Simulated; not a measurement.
Consider a periodic stack without vacuum, NiGe (0 1 0) on Si0.75Ge0.25, ordered (0 0 1), B on 2 of 2 substrate sites at each interface (film strained to the substrate, faces as cut): substrate slab Ge5Si13B4, film Ni12Ge12, surface cells [[0, -1], [1, 0]] and [[1, 0], [0, 1]], film strained by -5.3 and +2.6 %, faces Si/Si and GeNi/GeNi as cut (like faces can put a slab off its formula). Its start:

```xyz
46
Lattice="5.5326 0.0000 0.0917 0.0000 5.5328 -0.0161 -0.9101 -1.9174 24.6547" Properties=species:S:1:pos:R:3 pbc="T T T"
Ge     0.1667    -0.0481     4.5896
Si     2.9387     2.7051     4.6032
B      4.3469     1.6151     0.9859
B      1.6213     3.9313     0.9100
Ge     2.9879    -0.1260     1.6991
Si     0.2630     2.7096     1.8868
Si     1.6305     1.3014     3.2237
Si     4.3278     4.0787     3.2644
Ge    -0.0186    -0.0015    10.1248
Si     2.7790     2.7403    10.1408
Si     4.2770     1.3725     6.0266
Si     1.5082     4.0396     5.9618
Ge     2.8337    -0.0326     7.3779
Si     0.0770     2.7349     7.3404
Si     1.4235     1.3849     8.7493
Si     4.1842     4.0928     8.7811
Si     4.1410     1.4372    11.5831
Si     1.3054     4.0715    11.4488
Ge     2.7544    -0.1831    12.9396
Si     0.0837     2.6873    12.9458
B      1.6525     1.5506    13.8427
B      4.0401     3.8018    13.8395
Ni     0.3416    -0.5054    17.0519
Ni     0.3224     1.5507    15.2634
Ni     3.6387     1.8223    13.9043
Ni     3.1025    -1.1944    17.1442
Ge     4.9296     2.7635    17.1737
Ge     2.2201     3.2968    15.1147
Ge     4.4625    -0.2984    15.2551
Ge     2.0957     1.0186    16.9855
Ni     0.3452    -0.6069    20.5723
Ni     0.4963     1.4738    18.8639
Ni     3.2188     2.1697    18.7899
Ni     3.0708    -1.3589    20.5724
Ge    -0.7056     2.6485    20.6129
Ge     1.4356     3.7282    18.7563
Ge     4.2297    -0.0318    18.8877
Ge     2.0815     0.9991    20.6865
Ni    -0.4304    -0.0394    24.3663
Ni     0.4157     1.4584    22.3917
Ni     3.1977     2.0840    22.5462
Ni     2.9851    -1.4431    24.0961
Ge    -0.5010     2.9403    24.1350
Ge     1.4432     3.7167    22.3266
Ge     4.1620    -0.0908    22.2823
Ge     2.0140     0.8517    24.4154
```

The start was prepared with a machine-learned potential, and the result is one local minimum, with the in-plane cell held and forces under 0.04 eV/Å; the film can end far from its bulk form.

Method: PBE (plane waves to 420 eV, PAW). No spin–orbit coupling; the runs are not spin-polarised; PBE gaps are too small against experiment. Its k-point mesh 5×5×1, Fermi–Dirac width 0.05 eV.

Question: Predict the relaxed interface.

Answer: 
- interface area: 30.6 Å²
- period: 24.64 Å
- gaps between the outermost planes at the two interfaces: 0.08 and 0.97 Å
- B–Ge contacts across the interfaces within 1.22 times the sum of covalent radii: 6, mean 2.21 Å
- B–Ni contacts across the interfaces within 1.22 times the sum of covalent radii: 6, mean 2.06 Å
- Ni–Si contacts across the interfaces within 1.22 times the sum of covalent radii: 4, mean 2.48 Å
- Ge–Ni contacts across the interfaces within 1.22 times the sum of covalent radii: 2, mean 2.46 Å
- estimate of the barrier: withheld, since the Fermi level falls at or inside a band of the host, which a slab this thin can't settle
- slope of the mean potential energy in the substrate: -2.0 MV/cm × e
